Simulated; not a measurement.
We consider Ge3N4 (P6₃/m, No. 176; cell taken from a computed entry), described by r²SCAN (PAW).

Numerical settings: plane-wave cutoff 560 eV, 6×6×12 k mesh (along the axes of the cell as run), Fermi–Dirac smearing 0.01 eV, scalar-relativistic PAW data made under PBE.

Cell (relaxed with PBEsol):

Ge3N4 has the hexagonal space group P6₃/m (No. 176), Pearson symbol hP14. Cell: a = b = 8.0568 Å, c = 3.0847 Å, α = β = 90.00°, γ = 120.00°. Ge on 6h sees 4 N at 1.835–1.850 Å (tetrahedral). N1 on 2c is coordinated by 3 Ge at 1.835 Å (trigonal planar). N2 on 6h has 3 Ge at 1.840–1.850 Å (trigonal planar). (Neighbours: up to the widest gap in distance over summed covalent radii, below 1.35, at either atom.)

Q: Give the computed band gap.

A: 
band gap: 2.60 eV (direct)

Note: cell and atoms aren't relaxed at this level (largest force component 0.05 eV/Å, pressure -1.2 GPa); this cell isn't known to be the ambient phase, and symmetry holds it in the calculation.

Spin–orbit coupling is not included.

Computing time: about 5 core-minutes (a rough figure).
